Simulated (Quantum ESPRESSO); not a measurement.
Quantum ESPRESSO run on ZnSiP₂ (I-42d, 8 atoms in the cell): self-consistent single point.

Method: PBE, PSlibrary ultrasoft (PBE) pseudopotentials (plane waves; Quantum ESPRESSO).

```
CELL_PARAMETERS angstrom
     -2.72943     2.72943     5.27690
      2.72943    -2.72943     5.27690
      2.72943     2.72943    -5.27690
ATOMIC_POSITIONS crystal
  Zn 0.00000 0.00000 0.00000
  Zn 0.75000 0.25000 0.50000
  Si 0.50000 0.50000 0.00000
  Si 0.25000 0.75000 0.50000
  P  0.87500 0.85600 0.48100
  P  0.14400 0.62500 0.01900
  P  0.37500 0.39400 0.51900
  P  0.60600 0.12500 0.98100
```

Reference input (self-consistent single point, DFT, PBE, plane waves, PSlibrary ultrasoft (PBE) pseudopotentials): ecutwfc = 50 Ry; ecutrho = 300 Ry; occupations = smearing; smearing = gauss; degauss = 0.00147 Ry; K_POINTS = automatic 4 4 4 0 0 0; conv_thr = 1e-10 Ry. This run's input differs from it in these lines:

```diff
@@ -40,3 +40,3 @@
 K_POINTS automatic
-4 4 4  0 0 0
+6 6 6  0 0 0
```

Log, with long lists cut:

```
     Self-consistent Calculation

     iteration #  1     ecut=    50.00 Ry     beta= 0.70

---- Real-time Memory Report at c_bands before calling an iterative solver
           358 MiB given to the printing process from OS
           174 MiB allocation reported by mallinfo(arena+hblkhd)
------------------

     Threshold (ethr) on eigenvalues was too large:
     Diagonalizing with lowered threshold

---- Real-time Memory Report at c_bands before calling an iterative solver
           465 MiB given to the printing process from OS
           197 MiB allocation reported by mallinfo(arena+hblkhd)
------------------

   [... lines left out ...]

---- Real-time Memory Report at c_bands before calling an iterative solver
           483 MiB given to the printing process from OS
           216 MiB allocation reported by mallinfo(arena+hblkhd)
------------------

     total energy              =    -375.90057498 Ry
     estimated scf accuracy    <          4.9E-10 Ry

     iteration # 13     ecut=    50.00 Ry     beta= 0.70

---- Real-time Memory Report at c_bands before calling an iterative solver
           483 MiB given to the printing process from OS
           216 MiB allocation reported by mallinfo(arena+hblkhd)
------------------
     End of self-consistent calculation

     the Fermi energy is     6.5817 ev

!    total energy              =    -375.90057498 Ry
     estimated scf accuracy    <          1.5E-11 Ry
     smearing contrib. (-TS)   =      -0.00000000 Ry
     internal energy E=F+TS    =    -375.90057498 Ry

     convergence has been achieved in  13 iterations

     Forces acting on atoms (cartesian axes, Ry/au):

     atom    1 type  1   force =    -0.00000000    0.00000000    0.00000000
     atom    2 type  1   force =     0.00000000    0.00000000    0.00000000
     atom    3 type  2   force =     0.00000000    0.00000000    0.00000000
     atom    4 type  2   force =     0.00000000    0.00000000    0.00000000
     atom    5 type  3   force =     0.00287321   -0.00000000    0.00000000
   [... lines left out ...]

     Total force =     0.005746     Total SCF correction =     0.000006

          total   stress  (Ry/bohr**3)                   (kbar)     P=      -16.50
  -0.00012026  -0.00000000   0.00000000          -17.69       -0.00        0.00
  -0.00000000  -0.00012026  -0.00000000           -0.00      -17.69       -0.00
   0.00000000   0.00000000  -0.00009589            0.00        0.00      -14.11

   JOB DONE.
```

The run converged in 13 iterations. Against the reference run the free energy hardly moves (within 1 meV/atom), the pressure hardly changes (-1.66 to -1.65 GPa), the largest force goes from 0.069 to 0.074 eV/Å and the gap on the mesh stays at 1.365 eV.

The starting cell has typed, rounded lattice constants, without a prior relaxation at this level. Its lattice was rescaled by a random factor within 2.5 % of one.

Cost on one core of a shared machine: roughly 5 min.
